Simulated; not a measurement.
Start from GaAs in the zinc blende structure (space group F-43m, No. 216; a = 5.667 Å). Axes: x, y, z lie along the cube axes.

Structures relaxed with plane-wave PAW DFT at the r2SCAN level (unnamed code 500 eV), spin-orbit coupling left out.

Base:

Simulated powder pattern, Cu Kα, λ = 1.54184 Å (kinematic, ideal powder, no thermal factors, no anomalous dispersion; the 10 strongest lines at most, above 2 %, up to 2θ = 90°):

| 2θ (°) | I/Imax (%) | hkl |
|---|---|---|
| 27.26 | 100 | (111) |
| 45.26 | 74 | (220) |
| 53.64 | 45 | (311) |
| 65.94 | 12 | (400) |
| 72.74 | 18 | (331) |
| 83.59 | 24 | (422) |
| 89.97 | 14 | (333) |

Now apply this change: the cell is stretched by 2.59 % along z with no lateral relaxation; the atoms relax in the strained cell.

After the change:

Simulated powder pattern, Cu Kα, λ = 1.54184 Å (kinematic, ideal powder, no thermal factors, no anomalous dispersion; the 10 strongest lines at most, above 2 %, up to 2θ = 90°):

```
2θ (°)  I/Imax (%)    hkl
------  ----------  -----
27.03          100  (111)
44.66           51  (202)
45.26           24  (220)
52.45           16  (131)
53.51           29  (311)
65.94          7.7  (400)
71.74           12  (331)
81.89          8.2  (242)
83.17           16  (422)
89.86          6.7  (511)
```

The indices refer to the base's conventional cell and name only the cubic family that each line comes from: the order of h, k and l doesn't always tell which index belongs to the stretched axis. One index is shown for lines that coincide. The space group is now I-4m2 (No. 119).

No phonon test of stability was made.
